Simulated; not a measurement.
## Response to strain in VSi2

The reference is VSi2 (space group P6_222, No. 180; weakly magnetic (sensitive to the mesh)).

```
VSi2
1.0
    4.53068     0.00000     0.00000
   -2.26534     3.92368     0.00000
    0.00000     0.00000     6.32464
V Si
3 6
Direct
  0.50000   0.00000   0.00000
  0.50000   0.50000   0.33333
  0.00000   0.50000   0.66667
  0.16264   0.32529   0.00000
  0.83736   0.16264   0.33333
  0.67471   0.83736   0.66667
  0.83736   0.67471   0.00000
  0.16264   0.83736   0.33333
  0.32529   0.16264   0.66667
```

Cartesian axes are those of the cell as printed.

Strains are applied to the cell and any free atomic positions relax; under biaxial strain the out-of-plane vector relaxes too; under stress the whole cell relaxes.

Computed with Kohn–Sham DFT with the r2SCAN functional, run with PAW and 500 eV plane waves, spin-orbit coupling left out.

```json
[
 {"variant": "base", "magnetic state": "weakly magnetic (sensitive to the mesh)", "shortest interatomic distance": "2.464 Å", "largest site moment": "0.08 μB", "space group": "P6_222 (No. 180)"},
 {"variant": "biaxial strain −1.95 %, plane normal [001], relaxed out of plane", "magnetic state": "weakly magnetic (sensitive to the mesh)", "shortest interatomic distance": "2.467 Å", "largest site moment": "0.15 μB", "space group": "P6_222 (No. 180)"},
 {"variant": "isotropic strain −0.68 %", "magnetic state": "non-magnetic", "shortest interatomic distance": "2.448 Å", "largest site moment": "0.00 μB", "space group": "P6_222 (No. 180)"},
 {"variant": "uniaxial stress, 2 GPa tension along x", "magnetic state": "non-magnetic", "shortest interatomic distance": "2.463 Å", "largest site moment": "0.00 μB", "space group": "C222 (No. 21)"}
]
```

The magnetic state is the one reached from the starting moments; the real material's order can differ, and small cells can't hold many antiferromagnetic ones. Without a gap, meshes like the base's 12×12×8 leave anisotropic stresses uncertain by several tenths of a GPa, and small strain energies with them. Beyond what the load breaks, stability against distortions was not tested. The two non-magnetic rows were run on a different exchange-correlation grid from the two weakly magnetic ones, so the moment's loss there can't be put down to the strain or stress.
